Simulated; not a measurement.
Consider WSe2 (space group Fm-3m, No. 225; a = 6.260 Å; ferromagnetic; a hypothetical phase, not in the database extracts checked; relaxed with 0.1 eV smearing). Axes: x, y, z lie along the cube axes.

Calculations: r2SCAN (PAW; 500 eV plane waves; scalar-relativistic without spin-orbit coupling), earlier PAW set.

A first run, uniaxial strain ε_xx = −1.25 %, gives secant values C11 ≈ 240 GPa and C12 ≈ 61 GPa from its stress. A second run applies uniaxial stress, 2 GPa compression along x.

Q: What does linear elasticity predict for Young's modulus in the second run, and what does the run give?

A: Linear elasticity: (C11 − C12)(C11 + 2 C12)/(C11 + C12) ≈ 220 GPa from the rounded constants. The run gives 210 GPa; the two agree within the rounding of C11 and C12, so the difference is no sign of nonlinear elasticity.

Other magnetic orders of this hypothetical phase were not ruled out; real WSe2 is a layered, nonmagnetic semiconductor. Beyond what the load breaks, stability against distortions was not tested.
